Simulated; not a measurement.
Start from K$_{2}$S in the anti-fluorite structure (space group Fm-3m, No. 225).

```xyz
3
Lattice="0.0000 3.7310 3.7310 3.7310 0.0000 3.7310 3.7310 3.7310 0.0000" Properties=species:S:1:pos:R:3 pbc="T T T"
K      1.8655     1.8655     1.8655
K      5.5965     5.5965     5.5965
S      0.0000     0.0000     0.0000
```

Cartesian axes are those of the cell as printed.

Method: PBE, spin-orbit coupling left out.

For the base:

The electron mass is 0.36 mₑ (at Γ) and the band gap is 2.32 eV.

The change: biaxial strain −2.00 %, plane normal [001], relaxed out of plane (Cartesian); in-plane vectors clamped, the third vector and the atoms free.

Task: What does the calculation give for the electron mass, band gap and in-plane stress after the change?

Result: The electron mass remains 0.36 mₑ (at Γ); the band gap increases by 0.04 eV to 2.36 eV; the mean in-plane stress (compression positive) comes out as +0.8 GPa.

Masses are band curvatures over ±0.01 Å⁻¹ around the edge. No phonon test of stability was made.
